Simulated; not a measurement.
Surface energy of the (100) surface of zinc-blende InAs in its 1x1 cell (cut with top plane In, bottom plane As), relaxed from an ideal cut (the real face may reconstruct), with unlike faces, outermost plane spacing 1.55 Å in the ideal cut, from a spin-polarised start, worked from total energies, which count from the potentials' own zero.

Computed with PBE (plane waves to 420 eV, PAW).

Slab: 8 atoms, As4In4, 10.8 Å thick at the start; k 6x6x1, smearing 0.025 eV, dipole-corrected; all atoms relaxed; held to the start's symmetry, so lower structures may exist; spin-polarised from one start with parallel moments (other orders not tried), no spin-orbit, no U. The slab shows no gap over 0.04 eV on its mesh. The starting moment vanished.

```tsv
quantity	value
slab, As4In4	-41814.9187 eV
bulk cell, AsIn, on the slab's in-plane mesh	-10454.4621 eV
area of one face	19.131 Å²
```

Q: What surface energy follows, as the mean over the slab's two faces?

A: the slab holds N = 4 bulk cells, so E(slab) − N·E(bulk) = 2.930 eV. Divided by 2A = 38.26 Å² this is 76.6 meV/Å², and with 1 eV/Å² = 16.02 J/m², γ = 1.23 J/m².
